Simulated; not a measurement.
# KNbO3 with two functionals, isotropic strain −2.40 %

Base system: KNbO$_{3}$ (space group P4mm, No. 99; a = 3.992 Å, c = 4.229 Å).

(Cell as relaxed with PBE.)

Levels (PAW, earlier PAW set): PBE (420 eV, no spin-orbit coupling); r2SCAN (500 eV, without spin-orbit coupling).

Each level relaxes its own structure.

```tsv
base	PBE	r2SCAN
volume per atom	13.48 Å³	12.99 Å³
lattice parameter a	7.544 bohr	7.512 bohr
band gap	1.60 eV	2.01 eV
```

One thing is altered: every lattice vector is shortened by 2.40 %; the atoms relax in the strained cell.

```tsv
quantity	PBE	r2SCAN
mean gap deformation potential ΔEg/Δln V	-1.7 eV	-2.1 eV
largest internal atomic displacement	0.050 Å	0.043 Å
smallest direct gap	2.62 eV	3.05 eV
```

PBE's mean gap deformation potential ΔEg/Δln V lies 0.34 eV above r2SCAN's; PBE's largest internal atomic displacement lies 0.0065 Å above r2SCAN's; PBE's smallest direct gap lies 0.43 eV below r2SCAN's. Neither level is exact; r2SCAN is the comparison here, not a measurement.

Stability against distortions was not tested. This is not the structure that KNbO3 has at room temperature and ambient pressure.
